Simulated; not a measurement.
**(AlN)6/(GaN)6 wurtzite (0001) superlattice on AlN -3.0%**

A (0001) superlattice of 6 layers of AlN and 6 of GaN (both in the wurtzite type), in-plane lattice that of AlN strained by -3 %; the cell holds Al6N12Ga6. Offsets are the edge of GaN less that of AlN.

Levels used, each named beside its values: PBE (plane waves to 420 eV, PAW); r2SCAN (plane waves to 500 eV, PAW); HSE06 (plane waves to 420 eV, PAW); HSE06 with spin-orbit coupling (plane waves to 420 eV, PAW). Geometries and values that name no level are of the first. Values not marked SOC have no spin–orbit coupling; PBE gaps are too small against experiment. Its k-point mesh 9×9×1, Fermi–Dirac width 0.01 eV. HSE06 ran on meshes of its own (6×6×1, 9×9×4); its edges and gaps are taken over the mesh and over extra points off it, mostly where PBE has its edges.

The period comes out as 31.46 Å, the in-plane lattice vector is 3.036 Å and the strain of bulk AlN held on this lattice, in plane and along the normal is -3.00 %, then +1.56 %. The strain of bulk GaN held on this lattice, in plane and along the normal is -5.65 %, then +2.64 %, the PBE gap of the superlattice over the mesh and listed points off it is 1.95 eV and the slope of the mean potential energy in AlN is +4.8 MV/cm × e. The slope of the mean potential energy in GaN is -4.4 MV/cm × e and the HSE06 gap of the superlattice over the mesh and listed points off it is 3.19 eV. The r2SCAN gap of the superlattice over the mesh and listed points off it comes out as 2.36 eV, the HSE06+SOC gap of the superlattice over the mesh and listed points off it is 3.18 eV and the valence offset, GaN less AlN (PBE) comes out as +0.96 eV. The conduction offset, GaN less AlN (PBE) is -1.72 eV and the alignment (PBE) is type I (straddling). The valence offset, GaN less AlN (HSE06 edges on the PBE line-up) comes out as +1.06 eV. The conduction offset, GaN less AlN (HSE06 edges on the PBE line-up) is -1.73 eV and the alignment (HSE06 edges on the PBE line-up) is type I (straddling).

```yaml
crystal:
  lattice:
    - [3.03629, 0.00000, 0.00000]
    - [-1.51815, 2.62951, 0.00000]
    - [0.00000, 0.00000, 31.45982]
  atoms:
    - { symbol: Al, position: [0.33333, 0.66667, 0.99910] }
    - { symbol: N, position: [0.33333, 0.66667, 0.05938] }
    - { symbol: Al, position: [0.66667, 0.33333, 0.08024] }
    - { symbol: N, position: [0.66667, 0.33333, 0.14048] }
    - { symbol: Al, position: [0.33333, 0.66667, 0.16133] }
    - { symbol: N, position: [0.33333, 0.66667, 0.22157] }
    - { symbol: Al, position: [0.66667, 0.33333, 0.24242] }
    - { symbol: N, position: [0.66667, 0.33333, 0.30266] }
    - { symbol: Al, position: [0.33333, 0.66667, 0.32351] }
    - { symbol: N, position: [0.33333, 0.66667, 0.38375] }
    - { symbol: Al, position: [0.66667, 0.33333, 0.40452] }
    - { symbol: N, position: [0.66667, 0.33333, 0.46467] }
    - { symbol: Ga, position: [0.33333, 0.66667, 0.48839] }
    - { symbol: N, position: [0.33333, 0.66667, 0.55050] }
    - { symbol: Ga, position: [0.66667, 0.33333, 0.57388] }
    - { symbol: N, position: [0.66667, 0.33333, 0.63603] }
    - { symbol: Ga, position: [0.33333, 0.66667, 0.65942] }
    - { symbol: N, position: [0.33333, 0.66667, 0.72157] }
    - { symbol: Ga, position: [0.66667, 0.33333, 0.74496] }
    - { symbol: N, position: [0.66667, 0.33333, 0.80711] }
    - { symbol: Ga, position: [0.33333, 0.66667, 0.83050] }
    - { symbol: N, position: [0.33333, 0.66667, 0.89264] }
    - { symbol: Ga, position: [0.66667, 0.33333, 0.91610] }
    - { symbol: N, position: [0.66667, 0.33333, 0.97859] }
```
